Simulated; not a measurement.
Base system: WSe₂ (space group Fm-3m, No. 225; a = 6.1679 Å; ferromagnetic; a hypothetical phase, not in the database extracts checked).

One thing is altered: full substitution Se → Br; the structure is relaxed again.

Levels (PAW): PBEsol (420 eV, no spin-orbit coupling); r2SCAN (500 eV, spin-orbit coupling left out); HSE06 (420 eV, no spin-orbit coupling).

At the geometry relaxed with PBEsol, these levels gave the following band gaps, in shuffled order: (a) 0.59 eV, (b) 1.94 eV, (c) 1.12 eV.

Q: Match each gap to its level.

A: (a) PBEsol; (b) HSE06; (c) r2SCAN.

Unlike the ferromagnetic WSe₂ base, WBr2 was run without spin polarisation at all three levels, so these are gaps of its non-magnetic state. Single points use the geometry relaxed with PBEsol. HSE06 gaps are upper bounds (no full band path). Spin-orbit coupling, missing from the scalar runs, can matter with W. No phonon test of stability was made. As relaxed here, WBr2 is a hypothetical phase, not in the database extracts checked.
